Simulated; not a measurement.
Take WSe$_{2}$ in the 2H-MoS2 type structure (space group P6_3/mmc, No. 194; layered, stacked along the Cartesian z axis) as the base.

```yaml
crystal:
  lattice:
    - [3.23045, 0.00000, 0.00000]
    - [-1.61522, 2.79765, 0.00000]
    - [0.00000, 0.00000, 12.41060]
  atoms:
    - { symbol: W, position: [0.33333, 0.66667, 0.25000] }
    - { symbol: W, position: [0.66667, 0.33333, 0.75000] }
    - { symbol: Se, position: [0.33333, 0.66667, 0.61454] }
    - { symbol: Se, position: [0.66667, 0.33333, 0.11454] }
    - { symbol: Se, position: [0.66667, 0.33333, 0.38546] }
    - { symbol: Se, position: [0.33333, 0.66667, 0.88546] }
```

Levels (PAW, earlier PAW set): PBEsol-D3(BJ) (420 eV, without spin-orbit coupling); HSE06 (420 eV, no SOC).

Its gap is 0.67 eV with PBEsol-D3(BJ) and 1.14 eV with HSE06.

It is then changed as follows: the layers are restacked (two layers a cell, second turned by 180° and shifted so that W sits above W and the Se atoms of the two layers are staggered, space group P6_3/mmc) and relaxed.

With PBEsol-D3(BJ) the gap becomes 0.78 eV.

### Question
If the HSE06 correction stayed the same, what would the HSE06 gap be, and what does the HSE06 run give?

### Answer
A rigid correction of +0.47 eV gives 1.25 eV. The HSE06 run gives 1.26 eV, so the two effects roughly add.

Single points use the geometry relaxed with PBEsol-D3(BJ). HSE06 gaps are upper bounds (no full band path). Spin-orbit coupling, missing from the scalar runs, can matter with W. No phonon test of stability was made.
